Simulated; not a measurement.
We look at the formation energy of InAs (zinc blende, F-43m) from the elements. Reaction: As (R-3m) + In (I4/mmm) → InAs (zinc blende). Negative: the products are lower in energy. The value is per atom of the solid.

InAs (zinc blende, F-43m), 2 atoms in the cell. Conventional cell: a = b = c = 6.1129 Å, α = β = γ = 90.00°.

The program with PAW potentials; structures come from PBE+D3(BJ) relaxations, nuclei static, no net charge. The program runs with its PAW set soft_1. Other levels take these structures. HSE06 runs on coarser k-point meshes, mended by the PBE difference between the two meshes. Some cells are metallic or hold partly filled levels, where a hybrid on a coarse mesh is less sure. The lattices are those relaxed with PBE+D3(BJ), so at other levels the solids can be strained, which adds to the spread. A dispersion term (D3(BJ), or D4 for r2SCAN) was computed beside these levels and is taken off wherever the name lacks it. The runs are scalar-relativistic, without spin-orbit coupling.

Measured enthalpy at 298 K, from tabulated formation enthalpies: -0.31 eV/atom (as tabulated in Zhang and co-workers, 2018, doi:10.1038/s41524-018-0065-z). It holds thermal and zero-point parts that the computed values lack, which would shift all levels alike, taken here as about 0.04 eV/atom at most.

**Question.** Give the error of each level (PBE, LDA, PBEsol, RPBE, r2SCAN, HSE06) against measurement.

**Answer.** 
| Method | computed (eV/atom) | computed less measured |
|---|---|---|
| RPBE | -0.29 | 0.02 |
| PBE | -0.25 | 0.06 |
| HSE06 | -0.37 | -0.06 |
| r2SCAN | -0.41 | -0.10 |
| LDA | -0.20 | 0.11 |
| PBEsol | -0.20 | 0.11 |

RPBE comes closest as the numbers stand, but a common shift within 0.04 eV/atom could hand that to PBE or HSE06; PBEsol misses by 0.11 eV/atom.
